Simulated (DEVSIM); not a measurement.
System: TiN/ZrO2/SiO2/n-Si capacitor, at 250 K.

| layer (left to right) | material | thickness (nm) | Nd (cm⁻³) |
|---|---|---|---|
| 1 | ZrO2 | 25.0 | - |
| 2 | SiO2 | 1.30 | - |
| 3 | Si | 570 | 1e18 |

Metal gate on the left, work function 4.7 eV. Fixed charge at the semiconductor interface -1.4e11 cm⁻² (in units of +e); no interface traps.

The device is made up for the run: typed textbook-type constants, with dimensions and the other settings drawn at random. Values at 300 K; Nc and Nv go as T^1.5, mobilities as T to minus their exponent, the gap by Varshni's rule with the affinity fixed.

| parameter | ZrO2 | SiO2 | Si |
|---|---|---|---|
| gap (eV) | 5.7 | 9 | 1.124 |
| affinity (eV) | 2.6 | 0.9 | 4.05 |
| permittivity | 25 | 3.9 | 11.7 |
| Nc (cm⁻³) | - | - | 2.86e19 |
| Nv (cm⁻³) | - | - | 3.1e19 |
| Varshni α (eV/K) | - | - | 0.000473 |
| Varshni β (K) | - | - | 636 |

Simulated with DEVSIM: 1D Poisson equation in equilibrium, Boltzmann statistics, complete ionisation; no quantum confinement or tunnelling. Metal contacts follow the ideal Schottky-Mott rule: no Fermi-level pinning, no interface dipoles.

### Question
Tabulate band edges, carrier densities and field at -0.4 V on the gate.

### Answer
Energies count from the Fermi level of the right contact; mesh points crowd at the junctions.

| x (μm) | Ec (eV) | Ev (eV) | n (cm⁻³) | p (cm⁻³) | field (V/cm) |
|---|---|---|---|---|---|
| 0.000 | 2.500 | -3.200 | < 1e2 | < 1e2 | -160000 |
| 0.001316 | 2.479 | -3.221 | < 1e2 | < 1e2 | -160000 |
| 0.003983 | 2.436 | -3.264 | < 1e2 | < 1e2 | -160000 |
| 0.009386 | 2.349 | -3.350 | < 1e2 | < 1e2 | -160000 |
| 0.01905 | 2.195 | -3.505 | < 1e2 | < 1e2 | -160000 |
| 0.02271 | 2.136 | -3.564 | < 1e2 | < 1e2 | -160000 |
| 0.02452 | 2.107 | -3.593 | < 1e2 | < 1e2 | -160000 |
| 0.02561 | 3.736 | -5.264 | < 1e2 | < 1e2 | -1000000 |
| 0.02627 | 3.668 | -5.332 | < 1e2 | < 1e2 | -830000 |
| 0.02758 | 0.471 | -0.665 | 7.1e9 | 910000 | -340000 |
| 0.03046 | 0.378 | -0.758 | 5.2e11 | 12000 | -300000 |
| 0.03979 | 0.166 | -0.970 | 9.9e15 | < 1e2 | -160000 |
| 0.05699 | 0.068 | -1.068 | 9.1e17 | < 1e2 | -5500 |
| 0.09439 | 0.066 | -1.070 | 1.0e18 | < 1e2 | ≈ 0 |
| 0.2224 | 0.066 | -1.070 | 1.0e18 | < 1e2 | ≈ 0 |
| 0.4001 | 0.066 | -1.070 | 1.0e18 | < 1e2 | ≈ 0 |
| 0.5067 | 0.066 | -1.070 | 1.0e18 | < 1e2 | ≈ 0 |
| 0.5557 | 0.066 | -1.070 | 1.0e18 | < 1e2 | ≈ 0 |
| 0.5823 | 0.066 | -1.070 | 1.0e18 | < 1e2 | ≈ 0 |
| 0.5905 | 0.066 | -1.070 | 1.0e18 | < 1e2 | ≈ 0 |
| 0.5942 | 0.066 | -1.070 | 1.0e18 | < 1e2 | ≈ 0 |
| 0.5963 | 0.066 | -1.070 | 1.0e18 | < 1e2 | ≈ 0 |
